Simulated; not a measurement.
Take KZnF₃ in the cubic perovskite structure (space group Pm-3m, No. 221) as the base.

```xyz
5
Lattice="4.1275 0.0000 0.0000 0.0000 4.1275 0.0000 0.0000 0.0000 4.1275" Properties=species:S:1:pos:R:3 pbc="T T T"
K      0.0000     0.0000     0.0000
Zn     2.0637     2.0637     2.0637
F      2.0637     0.0000     2.0637
F      0.0000     2.0637     2.0637
F      2.0637     2.0637     0.0000
```

Cartesian axes are those of the cell as printed.

Level of theory: PBE (PAW; 420 eV plane waves; no spin-orbit coupling).

Before the change:

| Quantity | Value |
|---|---|
| Band gap | 3.71 eV |

Perturbation: biaxial strain +0.50 %, plane normal [111], relaxed out of plane (Cartesian); in-plane vectors clamped, the third vector and the atoms free.

**Question.** What happens to the out-of-plane strain?

**Answer.** The out-of-plane strain is -0.42 %.

**Question.** How does this affect the band gap?

**Answer.** The band gap shrinks by 0.015 eV (3.71 eV → 3.70 eV).

Whether these cells are dynamically stable was not tested. Many cubic perovskites are stable only at high temperature; tilts and polar distortions were not tested.
